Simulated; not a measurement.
cubic perovskite SrTiO3, (001) cell (untilted and non-polar, as the cell's symmetry holds it, where a distortion can lie lower), on its own PBE lattice.

```yaml
crystal:
  lattice:
    - [3.93647, 0.00000, 0.00000]
    - [0.00000, 3.93647, 0.00000]
    - [0.00000, 0.00000, 3.93647]
  atoms:
    - { symbol: Sr, position: [0.00000, 0.00000, 0.00000] }
    - { symbol: O, position: [0.50000, 0.50000, 0.00000] }
    - { symbol: Ti, position: [0.50000, 0.50000, 0.50000] }
    - { symbol: O, position: [0.50000, 0.00000, 0.50000] }
    - { symbol: O, position: [0.00000, 0.50000, 0.50000] }
```

Levels used, each named beside its values: PBE (plane waves to 420 eV, PAW); r2SCAN (plane waves to 500 eV, PAW); PBE with spin-orbit coupling (plane waves to 420 eV, PAW); HSE06 (plane waves to 420 eV, PAW); HSE06 with spin-orbit coupling (plane waves to 420 eV, PAW). Geometries and values that name no level are of the first. Values not marked SOC have no spin–orbit coupling; the runs are not spin-polarised; PBE gaps are too small against experiment. Its k-point mesh 8×8×8, Fermi–Dirac width 0.01 eV. HSE06 ran on meshes of its own (5×5×5, 4×4×4); its edges and gaps are taken over the mesh and over extra points off it, mostly where PBE has its edges.

All levels ran on one geometry.

```json
[
 {"level": "PBE", "mesh": "8×8×8", "gap (eV)": "1.84", "valence edge over the mean potential (eV)": "5.85", "conduction edge (eV)": "7.69"},
 {"level": "r2SCAN", "mesh": "8×8×8", "gap (eV)": "2.21", "valence edge over the mean potential (eV)": "5.52", "conduction edge (eV)": "7.73"},
 {"level": "HSE06", "mesh": "5×5×5", "gap (eV)": "3.28", "valence edge over the mean potential (eV)": "4.83", "conduction edge (eV)": "8.10"},
 {"level": "PBE+SOC", "mesh": "8×8×8", "gap (eV)": "1.83", "valence edge over the mean potential (eV)": "5.85", "conduction edge (eV)": "7.68"},
 {"level": "HSE06+SOC", "mesh": "4×4×4", "gap (eV)": "3.25", "valence edge over the mean potential (eV)": "4.84", "conduction edge (eV)": "8.08"}
]
```
